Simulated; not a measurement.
The reference is KNbO$_{3}$ (space group P4mm, No. 99).

```
CELL_PARAMETERS angstrom
      3.97534     0.00000     0.00000
      0.00000     3.97534     0.00000
      0.00000     0.00000     4.10753
ATOMIC_POSITIONS crystal
  Nb 0.50000 0.50000 0.45237
  K  0.00000 0.00000 0.93526
  O  0.50000 0.50000 0.90159
  O  0.50000 0.00000 0.40839
  O  0.00000 0.50000 0.40839
```

Cartesian axes are those of the cell as printed.

Calculations: Kohn–Sham DFT with the r2SCAN functional, run with PAW and 500 eV plane waves, no SOC.

Before the change:

Smallest direct gap: 2.90 eV

The change: uniaxial stress, 5 GPa tension along z, with the cell and atoms free to relax against it.

### Question
What happens to the smallest direct gap and energy relative to the base?

### Answer
The smallest direct gap increases by 0.27 eV to 3.17 eV; the energy grows by 75 meV/atom.

Load acts through the strain it causes; cell and atoms are relaxed under it. Beyond what the load breaks, stability against distortions was not tested. Under uniaxial stress, 5 GPa tension along z atoms moved by over 0.3 Å (layers or molecules slid or turned), so the response is not a plain elastic one. Under uniaxial stress, 5 GPa tension along z the cell changed shape so far that it is another structure. This is not the structure that KNbO3 has at room temperature and ambient pressure.
